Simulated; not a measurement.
Start of a relaxation of rhombohedral Bi (0 0 1) on silicon (1 1 1) (film strained to the substrate, started from cuts of the bulks and a machine-learned relaxation; slabs Si40 and Bi18, which can lie off the formulas), prepared with a machine-learned potential:

```
CELL_PARAMETERS angstrom
      7.73575     0.00000     0.00435
      3.86787     6.69935    -0.01436
     -1.43274     2.43561    29.05774
ATOMIC_POSITIONS crystal
  Si 0.37082 0.09226 0.03072
  Si 0.63274 0.16943 0.03289
  Si 0.36693 0.50841 0.03183
  Si 0.80566 0.56238 0.02779
  Si 0.31219 0.06940 0.10919
  Si 0.79952 0.07532 0.10840
  Si 0.31110 0.56821 0.10985
  Si 0.80840 0.57058 0.10807
  Si 0.98177 0.73095 0.13414
  Si 0.48610 0.72719 0.13604
  Si 0.98271 0.22871 0.13401
  Si 0.48298 0.22848 0.13930
  Si 0.01067 0.70206 0.21642
  Si 0.51216 0.70091 0.21745
  Si 0.01089 0.20140 0.21638
  Si 0.51186 0.20076 0.21954
  Si 0.68907 0.35884 0.24488
  Si 0.18509 0.35974 0.24446
  Si 0.68883 0.85685 0.24485
  Si 0.18706 0.85899 0.24366
  Si 0.71677 0.33091 0.32635
  Si 0.21252 0.33214 0.32591
  Si 0.71667 0.82905 0.32632
  Si 0.21457 0.83141 0.32506
  Si 0.39081 0.98836 0.35209
  Si 0.89240 0.98756 0.35285
  Si 0.39068 0.48894 0.35202
  Si 0.89170 0.48747 0.35533
  Si 0.41923 0.96097 0.43304
  Si 0.92178 0.95909 0.43433
  Si 0.41960 0.45988 0.43289
  Si 0.91911 0.45946 0.43959
  Si 0.10048 0.61748 0.46204
  Si 0.58588 0.62180 0.46344
  Si 0.10026 0.11258 0.46235
  Si 0.59744 0.11678 0.46021
  Si 0.21209 0.58611 0.54019
  Si 0.47162 0.66663 0.53868
  Si 0.21167 0.00542 0.54090
  Si 0.65730 0.07990 0.54070
  Bi 0.48070 0.43829 0.89098
  Bi 0.79989 0.78136 0.88873
  Bi 0.13708 0.11002 0.88783
  Bi 0.45043 0.13636 0.82286
  Bi 0.78499 0.46500 0.82290
  Bi 0.12323 0.78963 0.82483
  Bi 0.32929 0.22956 0.58798
  Bi 0.71982 0.52438 0.61579
  Bi 0.00199 0.88725 0.59749
  Bi 0.82827 0.08497 0.95605
  Bi 0.11740 0.43624 0.97397
  Bi 0.43917 0.77137 0.98268
  Bi 0.76656 0.13958 0.74817
  Bi 0.10460 0.47482 0.74661
  Bi 0.43065 0.80031 0.74910
  Bi 0.41526 0.49318 0.68002
  Bi 0.73437 0.83006 0.68337
  Bi 0.07437 0.16423 0.68347
```

Level of theory: PBE (plane waves to 420 eV, PAW). Spin–orbit coupling is left out; the runs are not spin-polarised. Its k-point mesh 4×4×1, Fermi–Dirac width 0.05 eV.

Held fixed: cell quantities a, b, gamma; free forces relaxed under 0.04 eV/Å.

What does it relax into, and how much energy is released?

The energy falls by 1.883 eV, and the end has space group P1.

```
CELL_PARAMETERS angstrom
      7.73553    -0.00076    -0.05780
      3.86731     6.69737    -0.17657
     -1.66659     1.86715    29.37103
ATOMIC_POSITIONS crystal
  Si 0.35704 0.07557 0.03314
  Si 0.61473 0.15771 0.03995
  Si 0.36457 0.50220 0.03806
  Si 0.79973 0.48617 0.02433
  Si 0.30046 0.05233 0.11074
  Si 0.78069 0.05612 0.11297
  Si 0.29375 0.55221 0.11442
  Si 0.79752 0.53478 0.10588
  Si 0.95963 0.71154 0.13450
  Si 0.47700 0.71039 0.13655
  Si 0.97293 0.20413 0.13627
  Si 0.46514 0.21570 0.14373
  Si 0.99429 0.69560 0.21634
  Si 0.50305 0.69419 0.21761
  Si 0.99974 0.19153 0.21686
  Si 0.49547 0.19589 0.22301
  Si 0.67769 0.35594 0.24495
  Si 0.16528 0.36000 0.24548
  Si 0.67652 0.85414 0.24659
  Si 0.17570 0.85412 0.24374
  Si 0.70369 0.34002 0.32528
  Si 0.19172 0.34577 0.32568
  Si 0.70400 0.83792 0.32716
  Si 0.20333 0.84220 0.32514
  Si 0.37739 0.00849 0.35254
  Si 0.87892 0.00200 0.35248
  Si 0.37574 0.50118 0.34941
  Si 0.87323 0.50146 0.35582
  Si 0.40709 0.99968 0.43363
  Si 0.90745 0.98720 0.43329
  Si 0.39854 0.49180 0.42901
  Si 0.89611 0.48392 0.43712
  Si 0.07716 0.64519 0.45747
  Si 0.56132 0.66105 0.45822
  Si 0.08584 0.14238 0.46186
  Si 0.58716 0.16264 0.46250
  Si 0.19388 0.60236 0.53390
  Si 0.44028 0.69989 0.53123
  Si 0.19026 0.03685 0.53924
  Si 0.64159 0.18335 0.54421
  Bi 0.54163 0.41534 0.88970
  Bi 0.84600 0.77608 0.88697
  Bi 0.19478 0.09667 0.88415
  Bi 0.50414 0.11474 0.82753
  Bi 0.84086 0.44626 0.82965
  Bi 0.16886 0.77003 0.83132
  Bi 0.30801 0.26592 0.58641
  Bi 0.73360 0.44588 0.59025
  Bi 0.98756 0.90338 0.58882
  Bi 0.86049 0.14495 0.97955
  Bi 0.12438 0.42582 0.98199
  Bi 0.43216 0.75015 0.98480
  Bi 0.81231 0.11592 0.74149
  Bi 0.13996 0.46463 0.73924
  Bi 0.47579 0.78281 0.74319
  Bi 0.47447 0.46454 0.68087
  Bi 0.77811 0.80040 0.68411
  Bi 0.12841 0.13031 0.68666
```
